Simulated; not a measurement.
TiCo$_{2}$ in the cubic Laves (MgCu2 type) structure (space group Fd-3m, No. 227; non-magnetic)

```
CELL_PARAMETERS angstrom
      0.00000     3.27660     3.27660
      3.27660     0.00000     3.27660
      3.27660     3.27660     0.00000
ATOMIC_POSITIONS crystal
  Ti 0.00000 0.00000 0.00000
  Ti 0.25000 0.25000 0.25000
  Co 0.12500 0.62500 0.62500
  Co 0.62500 0.62500 0.12500
  Co 0.62500 0.12500 0.62500
  Co 0.62500 0.62500 0.62500
```

Calculations: PBEsol (PAW; 420 eV plane waves; spin-orbit coupling left out). Γ-centred 12×12×12 mesh, Fermi–Dirac width 0.05 eV.

The volume per atom comes out as 11.73 Å³, the density comes out as 7.82 g/cm³ and the band gap is zero. The total energy comes out as -4220.311 eV/atom (σ→0; compares only within this code and set-up).

Whether these cells are dynamically stable was not tested. Starting moments died away, wholly or in part, for the base; another magnetic solution may exist. The final runs are not spin-polarised.
